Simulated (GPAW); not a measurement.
## Convergence series on a (101) slab of Lu (cut from a parent of space group no. 194; 4 atoms in the cell)

```yaml
crystal:
  lattice:
    - [3.48287, 0.00000, 0.00000]
    - [-1.74144, 6.17797, 0.00000]
    - [0.00000, 0.00000, 19.10200]
  atoms:
    - { symbol: Lu, position: [0.57293, 0.14586, 0.44200] }
    - { symbol: Lu, position: [0.84279, 0.68558, 0.41880] }
    - { symbol: Lu, position: [0.95374, 0.90749, 0.58120] }
    - { symbol: Lu, position: [0.22361, 0.44722, 0.55800] }
```

Method: PBE, GPAW PAW datasets PBE (gpaw-data 1.0.1) (plane waves; GPAW).

The starting cell comes from a database of computed structures (which also holds hypothetical and non-ambient phases and stackings), without a prior relaxation at this level. The slab is cut from that crystal, and its faces are unrelaxed. Its lattice was rescaled in the plane by a random factor within 2.5 % of one. Without a gap this mesh is coarse (it stands for a supercell whose shortest in-plane vector is 17 Å).

Held fixed: mode = pw; ecut = 850 eV; xc = PBE; kpts = 5 5 1; mesh shift (steps) = 0 0 0; occupations.name = marzari-vanderbilt; occupations.width = 0.2 eV; nbands = -10; convergence.forces = 0.001 eV/Å; symmetry.symmorphic = false; symmetry.tolerance = 0.0005; maxiter = 100.

ΔF is the free energy per atom less that of the last row (28.0).

The series runs over vacuum between outermost atoms (Å) = 3.0; 4.0; 5.0; 6.0; 8.0; 10.0; 12.0; 15.0; 16.0; 18.0; 22.0; 28.0.

### Question
From which setting on does the energy stay within 1 meV/atom of the last one?

### Answer
From vacuum between outermost atoms (Å) = 10.0 on; the one before it is off by 3.9 meV/atom.

| vacuum between outermost atoms (Å) | ΔF (meV/atom) | largest force (eV/Å) | plane waves | iterations |
|---|---|---|---|---|
| 3.0 | -428.7 | 0.352 | 7412 | 24 |
| 4.0 | -234.5 | 0.293 | 8629 | 24 |
| 5.0 | -96.5 | 0.131 | 9839 | 26 |
| 6.0 | -34.2 | 0.314 | 11054 | 28 |
| 8.0 | -3.9 | 0.499 | 13501 | 29 |
| 10.0 | -0.64 | 0.534 | 15891 | 27 |
| 12.0 | -0.09 | 0.536 | 18307 | 25 |
| 15.0 | 0.01 | 0.540 | 21951 | 29 |
| 16.0 | 0.01 | 0.538 | 23187 | 26 |
| 18.0 | 0.01 | 0.539 | 25573 | 25 |
| 22.0 | 0.01 | 0.537 | 30451 | 28 |
| 28.0 | 0.00 | 0.541 | 37763 | 28 |
